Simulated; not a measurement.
Starting structure for a constructed model of the (100) surface of rock-salt TiC, a layer of Ru, one atom over each C (bottom of the slab: a bare face, its two planes held).

```xyz
13
Lattice="3.0639 0.0000 0.0000 0.0000 3.0639 0.0000 0.0000 0.0000 29.5000" Properties=species:S:1:pos:R:3 pbc="T T T"
C      0.0000     0.0000     8.1637
Ti     1.5320     1.5320     8.1637
C      1.5320     1.5320    10.3302
Ti     0.0000     0.0000    10.3302
C      0.0000     0.0000    12.4967
Ti     1.5320     1.5320    12.4967
C      1.5320     1.5320    14.6633
Ti     0.0000     0.0000    14.6633
C      0.0000     0.0000    16.8298
Ti     1.5320     1.5320    16.8298
C      1.5320     1.5320    18.9963
Ti     0.0000     0.0000    18.9963
Ru     1.5320     1.5320    21.3363
```

All values below come from PBE (plane waves to 420 eV, PAW).

Model: 13-atom slab, 13.2 Å thick at the start with caps and adatoms (thin: gaps and levels are the slab's own), 12x12x1 mesh, Fermi-Dirac 0.1 eV, dipole correction, 4 atoms held, the rest relaxed; held to the start's symmetry, so lower structures may exist; no spin, no spin-orbit, no U. Held atoms (counted from 1): 1, 2, 3, 4.

Question: Which atoms move most when this structure relaxes, how far, and what energy is gained?

Answer: the energy falls by 1.05 eV. In PBE it is, or lies within 0.01 eV a 1x1 cell of, the lowest of the 2 structures of its composition computed so far; subsurface sites and larger cells were not tried. Moves over a fifth of the largest (Å, atoms counted from 1):

| atom | Δx | Δy | Δz |
|---|---|---|---|
| Ru13 | 0.00 | 0.00 | -0.49 |

Path of the relaxation:

```tsv
step	E − E_final (eV)	largest force component (eV/Å)
1	1.052	3.164
2	0.333	2.510
3	0.068	1.383
4	0.005	0.233
5	0.000	0.051
6	0.000	0.015
```
